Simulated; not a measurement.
The parent structure is ZrSe2 in the CdI2 type structure (space group P-3m1, No. 164; layered, stacked along the Cartesian z axis; relaxed with 0.1 eV smearing).

Space group P-3m1 (No. 164); a = b = 3.6599 Å, c = 5.8413 Å, α = β = 90.00°, γ = 120.00°

| atom | site | symmetry | x | y | z |
|---|---|---|---|---|---|
| Zr | 1a | -3m. | 0.0000 | 0.0000 | 0.0000 |
| Se | 2d | 3m. | 0.3333 | 0.6667 | 0.2753 |

The values are results of PBEsol-D3(BJ), PAW, 420 eV (no SOC), not measurements.

Before the change:

Pressure: 0.0 GPa

The change: every lattice vector is stretched by 1.47 %; the atoms relax in the strained cell.

**Question.** What does the calculation give for the largest internal atomic displacement, pressure and energy relative to the base after the change?

**Answer.** The largest internal atomic displacement is 0.042 Å; the pressure (mean of the normal stresses, compression positive) goes from zero to -1.8 GPa; the energy increases by 6.1 meV/atom.

Whether these cells are dynamically stable was not tested. The final runs are not spin-polarised.
